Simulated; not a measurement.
# A computed series for Mg2Si: pressure series

The parent structure is Mg2Si (space group Fm-3m, No. 225).

```
Mg2Si
1.0
    0.00000     3.16984     3.16984
    3.16984     0.00000     3.16984
    3.16984     3.16984     0.00000
Si Mg
1 2
Direct
  0.00000   0.00000   0.00000
  0.25000   0.25000   0.25000
  0.75000   0.75000   0.75000
```

Cell and atoms are relaxed at each pressure.

Level of theory: r2SCAN (PAW, no spin-orbit coupling), earlier PAW set.

Two rows of this table had their results exchanged by mistake.

```tsv
pressure	volume per atom (Å³)	shortest distance (Å)	band gap
pressure −2 GPa	22.04	2.779	0.49 eV
pressure −1 GPa	21.62	2.762	0.47 eV
pressure 3 GPa	17.72	2.584	0.21 eV
pressure 7 GPa	19.23	2.656	0.33 eV
pressure 15 GPa	20.26	2.703	0.40 eV
pressure 30 GPa	15.85	2.490	zero
pressure 50 GPa	14.26	2.404	zero
pressure 75 GPa	12.93	2.327	zero
pressure 100 GPa	11.98	2.268	zero
```

Q: Which two?

A: The rows for pressure 3 GPa and pressure 15 GPa: the volume has to fall steadily with pressure, so 20.26 Å³ belongs to pressure 3 GPa and 17.72 Å³ to pressure 15 GPa.

The mesh was chosen for an insulator and is coarse for the gapless case. Load acts through the strain it causes; cell and atoms are relaxed under it. No phonon test of stability was made. No other phases were tried under pressure. All final runs are without spin polarisation. Gaps under 0.05 eV, about the width of the smearing, are given as zero. A zero or small gap of Mg2Si under pressure 15 GPa, Mg2Si under pressure 30 GPa and Mg2Si under pressure 50 GPa can be the functional's error rather than a property of the material.
